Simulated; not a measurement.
Levels about the gap of amorphous Ti20O39Cl2 (61 atoms in a cell of 776 Å³, 3.54 g/cm³; zone centre alone, so wide bands show as single levels with stretches between that a denser mesh fills), at the geometry that PBE relaxed, where it gives 3.1 GPa on a denser mesh. The participation number counts the atoms over which a state spreads; weights are charges in smoothed Voronoi cells. The levels come from a single point, so bond lengths are those of that geometry. Method of the levels: PBE, scalar-relativistic without spin-orbit coupling. Sampling: the zone centre alone; Fermi-Dirac width 0.02 eV; no spin polarisation. At PBE the levels at the filled edge of the gap are localised (band-tail or defect states).

Preparation: random packing, a CHGNet melt and quench, and a DFT relaxation. Oxygen atoms were pushed apart under 1.9 Å during the dynamics, to hinder bonds among them. The hot cell started wider than the set density and was brought back towards it in steps. It is the lowest in DFT energy of 2 quenches. It is a model cell: composition and starting density were chosen by hand, and all elements were melted together. No dispersion term was used. Its density started from a set value of 3.54 and ended at 3.54 g/cm³. Cooling (nominally 360 K/ps over its main leg) ran many orders faster than in experiment, which tends to leave more defects and strain. One small periodic cell is one sample of the glass; other quenches scatter about these values. The volume was held where the preparation left it, at a PBE pressure of 3.1 GPa. Stress components on the final sampling reach 4.0 GPa.

```tsv
E - E(highest filled), eV	filling	participation number	largest on	weight O	weight Ti	weight Cl
-0.36	filled	23.2	Cl, 1 neighbours	0.80	0.06	0.13
-0.33	filled	16.7	O, 2 neighbours	0.91	0.07	0.02
-0.27	filled	10.4	Cl, 2 neighbours	0.61	0.07	0.32
-0.20	filled	11.9	Cl, 1 neighbours	0.67	0.05	0.27
-0.12	filled	7.1	Cl, 2 neighbours	0.65	0.07	0.27
-0.07	filled	4.4	Cl, 1 neighbours	0.47	0.06	0.47
0.00	filled	4.2	Cl, 1 neighbours	0.48	0.05	0.48
2.55	empty	6.7	Ti, 6 neighbours	0.17	0.83	0.01
2.61	empty	12.7	Ti, 6 neighbours	0.19	0.80	0.00
2.68	empty	15.5	Ti, 6 neighbours	0.17	0.82	0.01
2.73	empty	17.8	Ti, 6 neighbours	0.18	0.82	0.01
2.78	empty	13.8	Ti, 6 neighbours	0.19	0.81	0.00
2.84	empty	18.4	Ti, 5 neighbours	0.19	0.80	0.01
2.84	empty	16.2	Ti, 6 neighbours	0.17	0.82	0.01
```

Most localised among these is the filled level at +0.00 eV, on a Cl atom, which has 1 neighbours (Ti 2.29 Å).
